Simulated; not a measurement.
## How the cohesive energy of rutile RuO2 moves with the method

No measured value is used here.

```
level (code)            value (eV/atom)  cell (Å³/atom)
----------------------  ---------------  --------------
LDA                        [?]           10.04
BLYP                      5.05           11.01
PBE                       5.36           10.64
PBEsol                    5.96           10.28
revPBE                    4.85           10.80
PBE-D3(BJ)                5.58           10.49
PBEsol-D3(BJ)              [?]           10.17
rVV10                      [?]           10.84
r²SCAN-D4                 5.27           10.34
r²SCAN+rVV10              5.36           10.32
HSE06                     4.56           10.21
```

Question: Some entries are withheld; supply them.

Answer: 
- LDA, value (eV/atom): 6.86
- PBEsol-D3(BJ), value (eV/atom): 6.15
- rVV10, value (eV/atom): 5.52

Free atoms are spin-polarised, in the lowest state found; at levels without +SOC their spin–orbit coupling is left out.  HSE06: the run has no spin polarisation, so it can have missed a magnetic state. HSE06: the free atom's electronic state is in doubt. Each level is taken at its own relaxed cell. Cutoffs and k meshes differ between the levels. The program's density-functional and Hartree–Fock values are scalar-relativistic unless marked +SOC, with PAW data made under PBE.
